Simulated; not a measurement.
AlP under load (space group I-4m2), r2SCAN with spin-orbit coupling, rigid bands. Condition of this run: biaxial stress xx = yy = 2 GPa (compression positive) (the target of the relaxation). Band gap 1.79 eV, N_c = 1.16e19 cm⁻³ and N_v = 2.95e19 cm⁻³ at 300 K, conductivity masses along y (a = (0.00, 2.70, 2.78) Å; b = (2.70, 0.00, 2.78) Å; c = (2.70, 2.70, 0.00) Å) of 0.390 mₑ (electrons) and 0.532 mₑ (holes). Take k_BT = 0.02585 eV.

**Question.** A film of it is 8 nm thick, with its normal along the direction named. Estimate the confinement energies in an infinite well.

**Answer.** ħ²π²/(2m t²) = 0.376 eV·nm²/(m/mₑ × t²) gives 15.1 meV for electrons and 11.0 meV for holes, so the gap would widen to about 1.82 eV. Finite barriers and nonparabolic bands lower this, and with several valleys or bands the heaviest mass along the normal sets the lowest level, not this average.

**Question.** Find the intrinsic carrier density and the intrinsic Fermi level.

**Answer.** n_i = √(N_c N_v) exp(−E_g/2k_BT) = 1.85e19 × exp(−34.62) = 1.7e4 cm⁻³. The level lies (k_BT/2) ln(N_v/N_c) = 12 meV from mid-gap (positive towards the conduction band). Each 0.1 eV added to the gap lowers n_i by a factor of 6.9.

**Question.** What thermal injection velocity √(2k_BT/πm) limits a ballistic channel along the direction named?

**Answer.** 8.62e6 cm/s for electrons and 7.38e6 cm/s for holes, a ratio of √(m_h/m_e) = 1.17, for dilute carriers.

Rigid bands with the computed gap; masses take one relaxation time for all states.
